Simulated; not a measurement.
Starting geometry of a relaxation of a model of amorphous Si24O50Hf, as a machine-learned potential (CHGNet) left it. It is a model cell: composition and starting density were chosen by hand, and all elements were melted together.

```yaml
crystal:
  lattice:
    - [10.40485, 0.00000, 0.00000]
    - [0.00000, 10.40485, 0.00000]
    - [0.00000, 0.00000, 10.40485]
  atoms:
    - { symbol: Si, position: [0.97675, 0.91449, 0.53272] }
    - { symbol: Si, position: [0.70052, 0.35429, 0.74131] }
    - { symbol: Si, position: [0.51163, 0.37896, 0.30871] }
    - { symbol: Si, position: [0.59797, 0.09094, 0.68291] }
    - { symbol: Si, position: [0.69743, 0.82027, 0.55854] }
    - { symbol: Si, position: [0.67033, 0.00101, 0.94815] }
    - { symbol: Si, position: [0.05588, 0.48563, 0.29310] }
    - { symbol: Si, position: [0.13055, 0.95320, 0.78352] }
    - { symbol: Si, position: [0.33290, 0.60227, 0.95390] }
    - { symbol: Si, position: [0.18012, 0.72046, 0.18791] }
    - { symbol: Si, position: [0.33856, 0.31616, 0.94036] }
    - { symbol: Si, position: [0.09497, 0.24403, 0.10659] }
    - { symbol: Si, position: [0.59052, 0.66657, 0.31777] }
    - { symbol: Si, position: [0.48884, 0.15082, 0.10626] }
    - { symbol: Si, position: [0.76058, 0.49602, 0.98126] }
    - { symbol: Si, position: [0.84325, 0.60027, 0.72333] }
    - { symbol: Si, position: [0.23807, 0.00681, 0.21947] }
    - { symbol: Si, position: [0.42513, 0.32115, 0.67692] }
    - { symbol: Si, position: [0.95012, 0.12658, 0.89226] }
    - { symbol: Si, position: [0.77989, 0.46370, 0.27736] }
    - { symbol: Si, position: [0.25943, 0.36470, 0.46853] }
    - { symbol: Si, position: [0.08160, 0.15893, 0.62572] }
    - { symbol: Si, position: [0.23111, 0.82633, 0.42623] }
    - { symbol: Si, position: [0.57731, 0.73023, 0.03692] }
    - { symbol: O, position: [0.38437, 0.45761, 0.99061] }
    - { symbol: O, position: [0.66478, 0.84615, 0.97674] }
    - { symbol: O, position: [0.17122, 0.87659, 0.15450] }
    - { symbol: O, position: [0.47155, 0.17430, 0.63153] }
    - { symbol: O, position: [0.99083, 0.62185, 0.67805] }
    - { symbol: O, position: [0.35049, 0.42147, 0.58158] }
    - { symbol: O, position: [0.73585, 0.61290, 0.29579] }
    - { symbol: O, position: [0.31690, 0.30634, 0.78741] }
    - { symbol: O, position: [0.72605, 0.36628, 0.89727] }
    - { symbol: O, position: [0.05589, 0.01093, 0.90619] }
    - { symbol: O, position: [0.83394, 0.86792, 0.49557] }
    - { symbol: O, position: [0.23122, 0.64387, 0.06442] }
    - { symbol: O, position: [0.51573, 0.28231, 0.18533] }
    - { symbol: O, position: [0.99224, 0.07139, 0.52769] }
    - { symbol: O, position: [0.37691, 0.05506, 0.16245] }
    - { symbol: O, position: [0.64247, 0.58999, 0.01877] }
    - { symbol: O, position: [0.62943, 0.95826, 0.60140] }
    - { symbol: O, position: [0.81177, 0.05391, 0.90412] }
    - { symbol: O, position: [0.57585, 0.03438, 0.82753] }
    - { symbol: O, position: [0.62135, 0.07078, 0.08086] }
    - { symbol: O, position: [0.27295, 0.72267, 0.31564] }
    - { symbol: O, position: [0.91559, 0.44927, 0.35434] }
    - { symbol: O, position: [0.26845, 0.97094, 0.37181] }
    - { symbol: O, position: [0.84769, 0.58591, 0.88304] }
    - { symbol: O, position: [0.49348, 0.53803, 0.31590] }
    - { symbol: O, position: [0.74183, 0.71581, 0.67219] }
    - { symbol: O, position: [0.37809, 0.31709, 0.37269] }
    - { symbol: O, position: [0.15827, 0.26068, 0.53460] }
    - { symbol: O, position: [0.27770, 0.77013, 0.56302] }
    - { symbol: O, position: [0.44366, 0.71383, 0.95665] }
    - { symbol: O, position: [0.21826, 0.83484, 0.82296] }
    - { symbol: O, position: [0.02484, 0.87693, 0.68262] }
    - { symbol: O, position: [0.60096, 0.75164, 0.45225] }
    - { symbol: O, position: [0.96633, 0.21671, 0.01951] }
    - { symbol: O, position: [0.98798, 0.19898, 0.75179] }
    - { symbol: O, position: [0.19103, 0.06515, 0.69179] }
    - { symbol: O, position: [0.07177, 0.83510, 0.43769] }
    - { symbol: O, position: [0.71111, 0.20497, 0.68737] }
    - { symbol: O, position: [0.66910, 0.37083, 0.34559] }
    - { symbol: O, position: [0.44566, 0.20717, 0.96790] }
    - { symbol: O, position: [0.55303, 0.75491, 0.19222] }
    - { symbol: O, position: [0.79191, 0.45963, 0.66878] }
    - { symbol: O, position: [0.16853, 0.47261, 0.40244] }
    - { symbol: O, position: [0.55202, 0.40029, 0.72060] }
    - { symbol: O, position: [0.05506, 0.63208, 0.23285] }
    - { symbol: O, position: [0.20653, 0.26937, 0.00346] }
    - { symbol: O, position: [0.13326, 0.12324, 0.20087] }
    - { symbol: O, position: [0.08308, 0.37571, 0.18648] }
    - { symbol: O, position: [0.80943, 0.44271, 0.12199] }
    - { symbol: O, position: [0.26403, 0.58498, 0.81498] }
    - { symbol: Hf, position: [0.16760, 0.69487, 0.70052] }
```

Method: PBE, scalar-relativistic without spin-orbit coupling (plane waves to 420 eV, PAW). Sampling: the zone centre alone; Fermi-Dirac width 0.02 eV; no spin polarisation. The cell may change its volume, not its shape.

Neighbours within Si-Si 2.60 Å, Si-O 1.90 Å, Si-Hf 2.89 Å, O-O 1.58 Å, O-Hf 2.65 Å, Hf-Hf 3.34 Å count as bonded. Two cations that share two anions don't count as bonded, nor two that share one unless they lie closer than Si-Si 2.38 Å, Si-Hf 2.81 Å, Hf-Hf 3.25 Å.

Problem. What does the relaxation do?

Solution. The energy falls by 2 meV/atom in 10 steps, and the largest force component goes from 0.40 to 0.013 eV/Å. The run converged. The volume changes by -2.1 %, to 1103.1 Å³ (the energy change holds a step of up to some meV/atom where a fresh plane-wave basis is taken at the new cell). Stress components of up to 2.0 GPa stay. Mean coordination at one set of cut-offs (metal atoms count anions alone where O, N, F or Cl are present): Si 4.00 to 4.00, O 2.02 to 2.02, Hf 5.00 to 5.00.

Problem. Which 6 atoms move most, and how (Å, apart from the cell's own change and a common shift)?

Solution. 
```csv
atom,dx,dy,dz
O68,-0.02,-0.04,0.12
O67,-0.01,0.10,0.08
O70,0.05,-0.09,0.06
O64,0.07,0.04,-0.08
O39,-0.03,0.01,-0.11
O71,-0.02,0.03,0.11
```
